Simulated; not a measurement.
Consider a 24-atom cell of (Hf,Zr)SiO4 started in the zircon structure, site fractions Hf 0.250, Zr 0.750, short-range order -0.33 among the nearest mixed sites of the first mixed sublattice (0 is random, a negative value favours unlike neighbours), space group P-4m2 at the end, an ordered arrangement that its symmetry holds. Its start:

```
HfZr3O16Si4
1.0
    0.00000     0.00000    -6.04600
    0.00000     6.67834     0.00000
    6.67834     0.00000     0.00000
Hf Zr Si O
1 3 4 16
Direct
  0.00000   0.00000   0.00000
  0.50000   0.50000   0.50000
  0.74958   0.50000   0.00000
  0.25042   0.00000   0.50000
  0.75167   0.00000   0.50000
  0.24833   0.50000   0.00000
  0.50000   0.00000   0.00000
  0.00000   0.50000   0.50000
  0.18001   0.31649   0.50000
  0.68223   0.81791   0.00000
  0.93005   0.00000   0.68509
  0.42921   0.50000   0.18322
  0.68223   0.18209   0.00000
  0.18001   0.68351   0.50000
  0.93005   0.00000   0.31491
  0.42921   0.50000   0.81678
  0.57079   0.18322   0.50000
  0.06995   0.68509   0.00000
  0.31777   0.00000   0.18209
  0.81999   0.50000   0.68351
  0.57079   0.81678   0.50000
  0.06995   0.31491   0.00000
  0.81999   0.50000   0.31649
  0.31777   0.00000   0.81791
```

The mixing enthalpy is taken against the end members in the zircon type (which need not be the stable form of every end member), relaxed in the same cell and mesh.

Values marked by level come from PBE (plane waves to 420 eV, PAW); PBE with spin-orbit coupling (plane waves to 420 eV, PAW); HSE06 (plane waves to 420 eV, PAW). Geometries and values that name no level are of the first. Values not marked SOC have no spin–orbit coupling; PBE gaps are too small against experiment. Its k-point mesh 4×4×4, Fermi–Dirac width 0.01 eV. HSE06 ran on meshes of its own (3×3×3); its edges and gaps are taken over the mesh and over extra points off it, mostly where PBE has its edges.

| end member | weight | volume per atom (Å³) | PBE gap (eV) |
|---|---|---|---|
| HfO4Si | 0.250 | 11.07 | 5.31 |
| ZrO4Si | 0.750 | 11.19 | 4.59 |

**Question.** Predict the alloy's volume, bond lengths, mixing enthalpy and gap.

**Answer.** 
```
Quantity                                                                                               Result
----------------------------------------------------------  -------------------------------------------------
volume per atom                                                                                      11.16 Å³
O–Zr bonds (within 1.22 times the sum of covalent radii)         2.217 Å on average, from 2.150 to 2.286 (24)
O–Si bonds (within 1.22 times the sum of covalent radii)         1.639 Å on average, from 1.638 to 1.639 (16)
Hf–O bonds (within 1.22 times the sum of covalent radii)          2.211 Å on average, from 2.146 to 2.276 (8)
Si–Zr contacts (cations across a shared edge, not bonds)          3.011 Å on average, from 3.009 to 3.012 (6)
mixing enthalpy per site of the mixed sublattice                                                        1 meV
departure of the mean lattice parameter from Vegard's line  under 0.15 %, inside the noise of the relaxations
PBE gap over the mesh and listed points off it                                                        4.61 eV
HSE06 gap (3×3×3 mesh)                                                                                6.36 eV
PBE+SOC gap on the mesh alone (points off it left out)                                                4.64 eV
```
